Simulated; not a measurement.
Start from ZnS in the zinc blende structure (space group F-43m, No. 216; a = 5.3891 Å).

The other end (x = 1) is ZnSe in the zinc blende structure (space group F-43m, No. 216): 22.73 Å³/atom, gap 1.87 eV.

Method: r2SCAN (PAW; 500 eV plane waves; without spin-orbit coupling).

Before the change:

The volume per atom is 19.56 Å³. The electron mass comes out as 0.19 mₑ (at Γ) and the gap character is direct at Γ.

One thing is altered: a fraction x = 0.75 of the S sites is given to Se, ordered in a cell of 8 atoms (starting symmetry Amm2) and fully relaxed.

Starting cell:

```yaml
crystal:
  lattice:
    - [0.00000, -2.79946, -2.79946]
    - [-5.59892, 2.79946, -2.79946]
    - [5.59892, 2.79946, -2.79946]
  atoms:
    - { symbol: S, position: [0.50000, 0.62500, 0.37500] }
    - { symbol: Se, position: [0.00000, 0.62500, 0.87500] }
    - { symbol: Se, position: [0.00000, 0.12500, 0.37500] }
    - { symbol: Se, position: [0.50000, 0.12500, 0.87500] }
    - { symbol: Zn, position: [0.00000, 0.00000, 0.00000] }
    - { symbol: Zn, position: [0.50000, 0.00000, 0.50000] }
    - { symbol: Zn, position: [0.50000, 0.50000, 0.00000] }
    - { symbol: Zn, position: [0.00000, 0.50000, 0.50000] }
```

Question: How does this affect the volume per atom, electron mass and gap character?

Answer: The volume per atom increases by 2.35 Å³ (19.56 Å³ → 21.91 Å³); the electron mass goes from 0.19 mₑ (at Γ) to 0.14 mₑ (at Γ); the gap character (in this cell's own zone, which can be folded) remains direct at Γ.

These are small ordered cells, not random alloys; other orderings at the same x differ. Effective masses come from finite differences of ±0.01 Å⁻¹. Whether these cells are dynamically stable was not tested. k-point labels follow each cell's own Brillouin zone.
